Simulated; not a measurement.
O interstitial in zinc-blende BP: one set of geometries, relaxed with PBE, evaluated (PAW, plane waves to 420 eV, 500 eV under r2SCAN) with PBE, r2SCAN.

Cell and caveats: 64-site cell; 2×2×2 shifted k-points; start: void with 4P nearest; charged states image-corrected; energies good to tenths of an eV; flagged in the runs: a strain field that reaches the edge of the cell and, under r2SCAN, a doubtful potential alignment. The neutral O moved to bond with one B and one P, while at charges −1 and −2 it stayed in the void among P atoms, a higher-lying local minimum. So ε(0/−1) compares two different sites and falls far above the gap: it isn't a level that the defect would show. The negative charges have no result at the bonded site, so whether one is stable there within the gap stays open.

```
quantity                                                     PBE  r2SCAN
----------------------------------------------------------  ----  ------
host gap (eV)                                               1.25       ?
ε(0/−1) above the VBM (eV), not thermodynamic with PBE      4.90       ?
ε(−1/−2) above the VBM (eV), not thermodynamic with PBE     0.90       ?
neutral formation energy against O2 molecule in a box (eV)  0.06       ?
largest moment on one atom at charge −1 (μB)                0.20       ?
```

Task: Given the lower rungs, what does r2SCAN give?

Result: 
- host gap (eV), r2SCAN: 1.42
- ε(0/−1) above the VBM (eV), not thermodynamic with PBE, r2SCAN: 5.31
- ε(−1/−2) above the VBM (eV), not thermodynamic with PBE, r2SCAN: 0.96
- neutral formation energy against O2 molecule in a box (eV), r2SCAN: -0.10
- largest moment on one atom at charge −1 (μB), r2SCAN: 0.23

The program is a first-principles code.
